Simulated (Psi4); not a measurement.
Psi4 1.11, unrestricted B3LYP/def2-svp: 1,3-cyclohexadiene anion (C1=CCCC=C1), charge -1, multiplicity 2, 14 atoms. The geometry is a generated start, not checked to be a minimum at this level.

```
Item                                  Value
--------------------------  ---------------
task                                 energy
method                                b3lyp
basis                              def2-svp
memory                                 3 GB
maxiter                                 100
keys of the molecule block      symmetry c1
scf_type                       df (default)
e_convergence               1e-06 (default)
d_convergence               1e-06 (default)
dft_radial_points              75 (default)
dft_spherical_points          302 (default)
basis functions                         124
grid points                          295400
```

```xyz
14

C      0.4525    -1.3048     0.3599
C      1.4683    -0.5139     0.0220
C      1.2499     0.9017    -0.2182
C      0.0175     1.3741    -0.3926
C     -1.1640     0.4480    -0.3893
C     -0.9298    -0.7471     0.5359
H      0.5984    -2.3524     0.5810
H      2.4746    -0.8938    -0.0659
H      2.1139     1.5481    -0.2589
H     -0.1675     2.4176    -0.6009
H     -1.3217     0.0920    -1.4164
H     -2.0686     0.9808    -0.0886
H     -1.6822    -1.5187     0.3472
H     -1.0413    -0.4317     1.5847
```

Charge -1 and multiplicity 2 are set for this test and not shown to be the ground state.

With the defaults (diis = true, scf_initial_accelerator = adiis, damping_percentage = 0, guess = auto, which took SAD, soscf = false, soscf_start_convergence = 0.01, diis_start = 1, level_shift = 0, level_shift_cutoff = 0.01, diis_max_vecs = 10) it converges in 11 SCF iterations. One run each on 2 threads, with these changes:
- diis_start = 4
- guess = modhuckel
- diis_max_vecs = 20
- damping_percentage = 20
- soscf = true, soscf_start_convergence = 0.001
- guess = huckel
- diis = false, scf_initial_accelerator = none, damping_percentage = 60
- level_shift = 0.1, level_shift_cutoff = 0.001
- soscf = true

Problem. Which of these changes keep the SCF from converging, or lead it to another solution?

Solution. No convergence: diis = false, scf_initial_accelerator = none, damping_percentage = 60 (the run ends without SCF convergence in 100 iterations). The rest reach the solution of the defaults.

| setting | SCF iterations | JK calls | end |
|---|---|---|---|
| soscf = true | 7 | 23 | same solution |
| soscf = true, soscf_start_convergence = 0.001 | 7 | 18 | same solution |
| guess = huckel | 10 | 20 | same solution |
| level_shift = 0.1, level_shift_cutoff = 0.001 | 10 | 11 | same solution |
| the defaults | 11 | 12 | same solution |
| guess = modhuckel | 11 | 21 | same solution |
| diis_max_vecs = 20 | 11 | 12 | same solution |
| diis_start = 4 | 17 | 18 | same solution |
| damping_percentage = 20 | 19 | 20 | same solution |
| diis = false, scf_initial_accelerator = none, damping_percentage = 60 | 100 | 101 | no convergence |

An SOSCF iteration holds several JK calls; a Hückel guess adds calls on atoms.
